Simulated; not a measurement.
Start of a relaxation of (ZnSe)6/(CdSe)6 wurtzite (0001) superlattice on CdSe +3.0% (ZnSe held in this type, which need not be the stable form):

```
CELL_PARAMETERS angstrom
      4.51429     0.00000     0.00000
     -2.25714     3.90949     0.00000
      0.00000     0.00000    39.27122
ATOMIC_POSITIONS crystal
  Zn 0.33333 0.66667 0.00000
  Se 0.33333 0.66667 0.05827
  Zn 0.66667 0.33333 0.07748
  Se 0.66667 0.33333 0.13575
  Zn 0.33333 0.66667 0.15497
  Se 0.33333 0.66667 0.21324
  Zn 0.66667 0.33333 0.23245
  Se 0.66667 0.33333 0.29072
  Zn 0.33333 0.66667 0.30994
  Se 0.33333 0.66667 0.36820
  Zn 0.66667 0.33333 0.38742
  Se 0.66667 0.33333 0.44569
  Cd 0.33333 0.66667 0.46781
  Se 0.33333 0.66667 0.53487
  Cd 0.66667 0.33333 0.55699
  Se 0.66667 0.33333 0.62405
  Cd 0.33333 0.66667 0.64617
  Se 0.33333 0.66667 0.71324
  Cd 0.66667 0.33333 0.73535
  Se 0.66667 0.33333 0.80242
  Cd 0.33333 0.66667 0.82454
  Se 0.33333 0.66667 0.89160
  Cd 0.66667 0.33333 0.91372
  Se 0.66667 0.33333 0.98078
```

Calculation: PBE (plane waves to 420 eV, PAW). Spin–orbit coupling is left out. Its k-point mesh 6×6×1, Fermi–Dirac width 0.01 eV.

Held fixed: cell quantities a, b, angles; free forces relaxed under 0.02 eV/Å.

**Question.** What does it relax into, and how much energy is released?

**Answer.** The energy falls by 0.690 eV, and the end has space group P3m1, which the start had and the run cannot lower.

```
CELL_PARAMETERS angstrom
      4.51429     0.00000     0.00000
     -2.25714     3.90949     0.00000
      0.00000     0.00000    39.69991
ATOMIC_POSITIONS crystal
  Zn 0.33333 0.66667 0.99461
  Se 0.33333 0.66667 0.05713
  Zn 0.66667 0.33333 0.07315
  Se 0.66667 0.33333 0.13578
  Zn 0.33333 0.66667 0.15190
  Se 0.33333 0.66667 0.21450
  Zn 0.66667 0.33333 0.23063
  Se 0.66667 0.33333 0.29324
  Zn 0.33333 0.66667 0.30941
  Se 0.33333 0.66667 0.37201
  Zn 0.66667 0.33333 0.38806
  Se 0.66667 0.33333 0.45060
  Cd 0.33333 0.66667 0.47079
  Se 0.33333 0.66667 0.53837
  Cd 0.66667 0.33333 0.55880
  Se 0.66667 0.33333 0.62639
  Cd 0.33333 0.66667 0.64677
  Se 0.33333 0.66667 0.71436
  Cd 0.66667 0.33333 0.73473
  Se 0.66667 0.33333 0.80232
  Cd 0.33333 0.66667 0.82268
  Se 0.33333 0.66667 0.89026
  Cd 0.66667 0.33333 0.91074
  Se 0.66667 0.33333 0.97843
```
